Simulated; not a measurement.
Functionals compared on the (120) surface of alpha gallium in its 1x1 cell, outermost plane spacing 1.11 Å in the ideal cut, in the program (plane waves, PAW). The structure was relaxed with PBE; the other rows are single points on it, each with its references at the same level. Cutoff 420 eV (500 eV for r2SCAN).

Slab: 32 atoms, 11.5 Å thick at the start; k 8x4x1, smearing 0.1 eV, dipole-corrected; all atoms relaxed, the outermost ones moving far along the surface from their places in the ideal cut, so that all rows are for a reconstructed surface; start symmetry kept, larger cells not searched; no spin, no spin-orbit, no U. These notes are the PBE run's.

| functional | surface energy (J/m²) | work function of the top face (eV) | rough cost of the single point |
|---|---|---|---|
| PBE | 0.56 | 4.18 | – |
| LDA | 0.81 | 4.45 | very roughly 6 core-minutes |
| PBEsol | 0.73 | 4.26 | roughly 6 core-minutes |
| RPBE | 0.43 | 4.07 | around 6 core-minutes (rough) |
| r2SCAN | 0.75 | 4.34 | very roughly 12 core-minutes |

The program is an electronic-structure code.
